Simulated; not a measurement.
Start from YN in the rock salt structure (space group Fm-3m, No. 225; a = 4.856 Å). Axes: x, y, z lie along the cube axes.

Calculations: PBEsol, scalar-relativistic without spin-orbit coupling.

For the base:

```
Item                Value
---------------  --------
Band gap          0.08 eV
Volume per atom  14.31 Å³
```

Now apply this change: uniaxial stress, 2 GPa compression along z, with the cell and atoms free to relax against it.

**Question.** What happens to the energy relative to the base, band gap and volume per atom?

**Answer.** The energy increases by 0.5 meV/atom; the band gap narrows from 0.08 eV to 0.03 eV but stays open; the volume per atom drops by 0.05 Å³ to 14.26 Å³.

Load acts through the strain it causes; cell and atoms are relaxed under it. Beyond what the load breaks, stability against distortions was not tested. The base started in Pnma and relaxed to Fm-3m at this level. The final runs are not spin-polarised. Both gaps are comparable to the smearing width (0.05 eV). The small gap of YN can change with the level of theory.
